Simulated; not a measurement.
A computed series for GaN: thickness series

Consider GaN in the wurtzite structure (space group P6_3mc, No. 186).

```
GaN
1.0
    3.21838     0.00000     0.00000
   -1.60919     2.78720     0.00000
    0.00000     0.00000     5.24320
Ga N
2 2
Direct
  0.66667   0.33333   0.00096
  0.33333   0.66667   0.50096
  0.66667   0.33333   0.62424
  0.33333   0.66667   0.12424
```

Cartesian axes are those of the cell as printed.

Free-standing slabs (4 atom(s) a layer) normal to the y axis with 15 Å of vacuum; in-plane cell held at bulk.

Method: DFT with PBE, PAW potentials and a 420 eV plane-wave cutoff, scalar-relativistic without spin-orbit coupling.

Computed cases, in order: 1 layer; 2 layers; 3 layers; 4 layers.

Q: Between which two neighbouring cases does the gap turn between direct and indirect?

A: Between 1 layer (2.37 eV, direct at Γ) and 2 layers (1.80 eV, indirect, Γ–X (38 % along) → Γ). The whole series: 1 layer: 2.37 eV, direct at Γ; 2 layers: 1.80 eV, indirect, Γ–X (38 % along) → Γ; 3 layers: 1.49 eV, indirect, k = (0.100, 0, 0) in the run's primitive reciprocal basis → Γ; 4 layers: 1.46 eV, indirect, k = (0.100, 0, 0) in the run's primitive reciprocal basis → Γ.

Stability against distortions was not tested. Labels are those of the standard path for the cell's own space group.
